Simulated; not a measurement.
Starting geometry of a relaxation of a model of amorphous Ti₂₀O₄₃Ga₂, as a machine-learned potential (CHGNet) left it. It is a model cell: composition and starting density were chosen by hand, and all elements were melted together.

```yaml
crystal:
  lattice:
    - [9.26947, 0.00000, 0.00000]
    - [0.00000, 9.26947, 0.00000]
    - [0.00000, 0.00000, 9.26947]
  atoms:
    - { symbol: Ti, position: [0.28973, 0.48096, 0.49608] }
    - { symbol: Ti, position: [0.06566, 0.04493, 0.25138] }
    - { symbol: Ti, position: [0.06225, 0.75134, 0.39575] }
    - { symbol: Ti, position: [0.16486, 0.02312, 0.87461] }
    - { symbol: Ti, position: [0.09464, 0.28025, 0.69935] }
    - { symbol: Ti, position: [0.89203, 0.24094, 0.01837] }
    - { symbol: Ti, position: [0.97491, 0.61333, 0.07529] }
    - { symbol: Ti, position: [0.66643, 0.56229, 0.38527] }
    - { symbol: Ti, position: [0.64607, 0.82054, 0.18785] }
    - { symbol: Ti, position: [0.65738, 0.20933, 0.24047] }
    - { symbol: Ti, position: [0.44470, 0.24003, 0.77329] }
    - { symbol: Ti, position: [0.80675, 0.63826, 0.72940] }
    - { symbol: Ti, position: [0.75030, 0.26789, 0.56607] }
    - { symbol: Ti, position: [0.39786, 0.15870, 0.41331] }
    - { symbol: Ti, position: [0.45211, 0.78200, 0.47171] }
    - { symbol: Ti, position: [0.80095, 0.90295, 0.92442] }
    - { symbol: Ti, position: [0.56526, 0.50582, 0.00358] }
    - { symbol: Ti, position: [0.45026, 0.85137, 0.83357] }
    - { symbol: Ti, position: [0.97277, 0.38209, 0.32964] }
    - { symbol: Ti, position: [0.30746, 0.77440, 0.10257] }
    - { symbol: O, position: [0.97142, 0.41845, 0.11237] }
    - { symbol: O, position: [0.67856, 0.00758, 0.22414] }
    - { symbol: O, position: [0.95588, 0.29837, 0.83380] }
    - { symbol: O, position: [0.31366, 0.94396, 0.00222] }
    - { symbol: O, position: [0.11055, 0.07934, 0.66048] }
    - { symbol: O, position: [0.64368, 0.59224, 0.18167] }
    - { symbol: O, position: [0.80982, 0.09779, 0.62658] }
    - { symbol: O, position: [0.60565, 0.18611, 0.44774] }
    - { symbol: O, position: [0.98769, 0.92405, 0.84078] }
    - { symbol: O, position: [0.47336, 0.04279, 0.78378] }
    - { symbol: O, position: [0.46291, 0.22612, 0.23159] }
    - { symbol: O, position: [0.65552, 0.76581, 0.40390] }
    - { symbol: O, position: [0.23696, 0.21503, 0.83918] }
    - { symbol: O, position: [0.95007, 0.60789, 0.31156] }
    - { symbol: O, position: [0.70709, 0.32283, 0.07561] }
    - { symbol: O, position: [0.84809, 0.78616, 0.09062] }
    - { symbol: O, position: [0.68999, 0.56292, 0.86910] }
    - { symbol: O, position: [0.48827, 0.75417, 0.66376] }
    - { symbol: O, position: [0.40841, 0.97044, 0.47226] }
    - { symbol: O, position: [0.60129, 0.85447, 0.98581] }
    - { symbol: O, position: [0.25055, 0.69442, 0.47095] }
    - { symbol: O, position: [0.14429, 0.84929, 0.23375] }
    - { symbol: O, position: [0.75852, 0.37712, 0.35424] }
    - { symbol: O, position: [0.18597, 0.48749, 0.67784] }
    - { symbol: O, position: [0.61786, 0.30686, 0.70505] }
    - { symbol: O, position: [0.97333, 0.32248, 0.52566] }
    - { symbol: O, position: [0.75528, 0.82820, 0.73754] }
    - { symbol: O, position: [0.45687, 0.36017, 0.93096] }
    - { symbol: O, position: [0.99455, 0.74105, 0.60341] }
    - { symbol: O, position: [0.42326, 0.65778, 0.97475] }
    - { symbol: O, position: [0.20835, 0.13508, 0.33212] }
    - { symbol: O, position: [0.96989, 0.61637, 0.86302] }
    - { symbol: O, position: [0.97286, 0.93449, 0.41422] }
    - { symbol: O, position: [0.44214, 0.79311, 0.24407] }
    - { symbol: O, position: [0.34647, 0.28440, 0.57175] }
    - { symbol: O, position: [0.16115, 0.63509, 0.07286] }
    - { symbol: O, position: [0.91582, 0.19206, 0.24735] }
    - { symbol: O, position: [0.47795, 0.53511, 0.43952] }
    - { symbol: O, position: [0.17527, 0.42914, 0.35408] }
    - { symbol: O, position: [0.76144, 0.53340, 0.57161] }
    - { symbol: O, position: [0.06497, 0.09563, 0.04571] }
    - { symbol: O, position: [0.77870, 0.08953, 0.95654] }
    - { symbol: O, position: [0.24371, 0.82483, 0.78687] }
    - { symbol: Ga, position: [0.94660, 0.95518, 0.62455] }
    - { symbol: Ga, position: [0.12825, 0.67066, 0.74346] }
```

Level of theory: PBE, scalar-relativistic without spin-orbit coupling (plane waves to 420 eV, PAW). Sampling: the zone centre alone; Fermi-Dirac width 0.02 eV; no spin polarisation. The cell may change its shape at fixed volume.

Neighbours within Ti-Ti 3.12 Å, Ti-O 2.56 Å, Ti-Ga 2.90 Å, O-O 1.58 Å, O-Ga 2.26 Å, Ga-Ga 2.68 Å count as bonded. Two cations that share two anions don't count as bonded, nor two that share one unless they lie closer than Ti-Ti 3.04 Å, Ti-Ga 2.82 Å, Ga-Ga 2.61 Å.

Problem. What does the relaxation do?

Solution. The energy falls by 8 meV/atom in 16 steps, and the largest force component goes from 0.52 to 0.019 eV/Å. The run converged. Stress components of up to 1.3 GPa stay. Mean coordination at one set of cut-offs (metal atoms count anions alone where O, N, F or Cl are present): Ti 5.40 to 5.40, O 2.72 to 2.72, Ga 4.50 to 4.50.

Problem. How do the atoms move (Å, apart from the cell's own change and a common shift)?

Solution. 
```csv
atom,dx,dy,dz
Ti17,0.10,-0.18,0.06
Ti6,0.12,-0.04,0.03
O62,0.05,0.11,-0.05
O35,-0.09,0.01,0.07
O21,-0.10,0.04,-0.01
O56,-0.09,0.03,0.03
Ti7,-0.07,0.05,-0.06
Ti16,-0.01,0.07,-0.07
O37,0.03,-0.06,0.07
O36,-0.01,0.08,-0.03
Ga64,0.07,0.00,-0.06
O23,0.07,0.06,0.02
Ti10,-0.03,-0.03,0.08
O30,-0.08,-0.03,-0.04
Ti20,0.00,-0.09,-0.02
O40,0.01,0.07,-0.04
Ti4,0.00,-0.05,-0.06
O51,-0.01,0.07,0.03
Ti2,0.07,0.01,0.01
O55,0.05,0.04,-0.03
O50,-0.01,0.00,0.07
Ti9,-0.04,0.01,-0.05
O48,-0.03,0.01,-0.06
O53,0.02,0.02,-0.06
O31,-0.01,0.06,0.02
O28,-0.02,-0.04,0.05
Ti18,-0.01,-0.06,-0.01
O59,-0.01,0.06,0.03
O42,0.04,0.02,0.04
Ti12,-0.04,-0.04,0.02
O24,-0.02,-0.05,-0.01
O33,0.00,-0.03,-0.04
O43,0.01,-0.03,0.04
O38,-0.02,-0.04,0.02
O22,-0.05,0.00,0.01
O60,0.01,-0.04,0.03
O45,0.00,-0.05,0.01
O27,0.03,-0.03,0.02
O47,-0.01,-0.04,0.02
Ti1,0.01,0.05,-0.01
O52,0.00,-0.02,-0.04
Ti5,-0.01,0.04,0.01
O26,0.04,0.02,0.01
O39,-0.01,-0.01,-0.04
O58,0.02,0.04,0.00
O63,0.00,-0.03,-0.02
O61,0.00,0.03,-0.02
O49,0.00,0.03,-0.02
O41,0.01,0.03,0.02
O57,0.04,0.00,-0.01
Ti13,-0.01,-0.02,0.03
O29,0.01,-0.01,0.03
O44,0.00,-0.01,-0.03
Ti14,0.01,0.03,0.00
Ti8,-0.01,0.00,0.03
O32,0.00,-0.02,0.02
O46,-0.02,-0.01,0.01
Ti3,0.01,-0.01,-0.02
Ti15,0.01,-0.01,-0.02
O34,-0.01,0.00,0.02
Ga65,0.00,-0.01,-0.01
O25,-0.02,0.01,0.01
O54,0.00,0.00,-0.01
Ti19,0.00,0.01,0.00
Ti11,0.00,0.00,0.00
```
